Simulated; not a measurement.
Base system: InP in the zinc blende structure (space group F-43m, No. 216; a = 5.907 Å).

The other end (x = 1) is InAs in the zinc blende structure (space group F-43m, No. 216): 28.50 Å³/atom, gap 0.08 eV.

Computed with r2SCAN/PAW, without spin-orbit coupling.

Base values:

```
Item                             Value
-----------------------------  -------
Shortest interatomic distance  2.558 Å
Band gap                       1.03 eV
```

Now apply this change: a fraction x = 0.667 of the P sites is given to As, ordered in a cell of 6 atoms (starting symmetry P3m1) and fully relaxed.

Starting cell:

```
CELL_PARAMETERS angstrom
     -3.02166     0.00000    -3.02166
      3.02166    -3.02166     0.00000
     -6.04332    -6.04332     6.04332
ATOMIC_POSITIONS crystal
  As 0.00000 0.00000 0.75000
  P  0.33333 0.66667 0.41667
  As 0.66667 0.33333 0.08333
  In 0.00000 0.00000 0.00000
  In 0.33333 0.66667 0.66667
  In 0.66667 0.33333 0.33333
```

Question: How does this affect the shortest interatomic distance, deviation of the volume from the linear and band gap?

Answer: The shortest interatomic distance grows by 0.0046 Å, from 2.558 Å to 2.562 Å; the deviation of the volume from the linear (Vegard-type) interpolation is -0.1 %; the band gap falls by 0.70 eV (1.03 eV → 0.33 eV).

These are small ordered cells, not random alloys; other orderings at the same x differ. No phonon test of stability was made. A zero or small gap of InAs can be the functional's error rather than a property of the material.
